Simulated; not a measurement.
## ZnSiP2: response to strain

Base system: ZnSiP2 in the chalcopyrite structure (space group I-42d, No. 122; a = 5.419 Å, c = 10.540 Å). Axes: x, y, z lie along a, b, c of the conventional cell.

Strains are applied to the cell and any free atomic positions relax; under biaxial strain the out-of-plane vector relaxes too.

Calculations: PBE/PAW, without spin-orbit coupling.

Notes on the quantities. energy relative to the base: free energy F.

```csv
"biaxial strain, plane normal [001], relaxed out of plane (%)",energy relative to the base (meV/atom)
-3,15.8
-2.25,8.7
-1.5,?
-0.75,0.9
0,0.0
```

Question: Fit ΔE = Aε² + Bε³ (ε in %) to the rows shown and predict the withheld row.

Answer: Least squares on the printed values gives A = 1.60 and B = -0.052 meV/atom (largest residual 0.0 meV/atom); this predicts 3.8 meV/atom, and the run gives 3.8 meV/atom, in agreement.

Whether these cells are dynamically stable was not tested.
